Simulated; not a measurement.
## Cubic perovskite BaHfO3: band gap by level of theory

No measured gap is given here.

```
level (code)                        value (eV)  cell (Å³/atom)
-----------------------------  ---------------  --------------
LDA+SOC               3.42 (indirect)           14.51
BLYP                             3.76           14.51
PBE                              3.67           14.51
PBEsol                           3.57           14.51
RPBE                             3.75           14.51
rVV10                            3.61           15.00
r²SCAN-D4                        4.21           14.51
r²SCAN+rVV10                     4.19           14.45
B3LYP (VWN-RPA form)             5.56           14.51
HSE06                            5.19           14.51
HSE06+SOC             5.11 (indirect)           14.51
Hartree–Fock                    13.73           14.51
```

The gap is indirect (R to Γ) without spin–orbit coupling too, as in the BLYP and Hartree–Fock runs. Computed values are for a static lattice. Levels without +SOC have no spin–orbit coupling; where heavier elements are present it shifts gaps, mostly down, and can invert bands.  rVV10, r²SCAN-D4, r²SCAN+rVV10: the gap is read on the k mesh or supercell of the run alone and can be too large. Values are at the measured cell; rVV10 at the level's own relaxed cell; r²SCAN-D4 at the level's own equilibrium cell; r²SCAN+rVV10 at the level's own relaxed cell. Cutoffs and k meshes differ between the levels. The program's density-functional and Hartree–Fock values are scalar-relativistic unless marked +SOC, with PAW data made under PBE.

The program is an electronic-structure code.
